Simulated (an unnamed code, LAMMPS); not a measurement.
How well does each level of theory give the bulk modulus B0 of cubic perovskite LaAlO₃ (cubic high-temperature phase)?

Reference value: 215 ± 4 GPa (measured, room temperature, no zero-point or thermal correction, cubic phase above 14 GPa, extrapolated to zero pressure; as tabulated in Guennou et al. (2011), arXiv:1105.1276).

```
level (code)                                  value (GPa)  cell (Å³/atom)
--------------------------------------------  -----------  --------------
ionic model grimes1999 (shell model, LAMMPS)          289           11.17
LDA (unnamed code)                                          ___           10.45
PBE (unnamed code)                                          192           11.08
PBEsol+SOC (unnamed code)                                   ___           10.73
PBE-D3(BJ) (unnamed code)                                   201           10.85
r²SCAN-D4 (unnamed code)                                    215           10.78
PBE0 (unnamed code)                                         213           10.78
```

Question: What belongs in the gaps?

Answer: 
- LDA (unnamed code), value (GPa): 223
- PBEsol+SOC (unnamed code), value (GPa): 208

Differences against the reference: ionic model grimes1999 +34 %, LDA +3.7 %, PBE -10.7 %, PBEsol+SOC -3.3 %, PBE-D3(BJ) -6.5 %, r²SCAN-D4 0.0 %, PBE0 -0.9 %.

The reference is not for a static lattice or low temperature, so close values are not ranked against it. Off by more than 20 %, or 28 % on the side where a correction would as a rule narrow the miss (bounds picked here): ionic model grimes1999 (+34 %).

The measured value isn't corrected to a static lattice, so vibrations enter the comparison. A static lattice is as a rule stiffer than a warm one, by over a tenth in soft solids.  Ionic model grimes1999, LDA, PBE, PBEsol+SOC, PBE-D3(BJ), r²SCAN-D4, PBE0: the relaxation could not lower the start's symmetry, so the cell can be a saddle point above a distorted one. Each level is taken at its own relaxed cell. Cutoffs and k meshes differ between the levels. The unnamed code's density-functional and Hartree–Fock values are scalar-relativistic unless marked +SOC, with PAW data made under PBE.

Empirical potentials (ionic model grimes1999) are fitted to chosen data: where that held the value shown, agreement is built in, and what lay outside the fit can be far off.

Differences are worked out from the printed values.
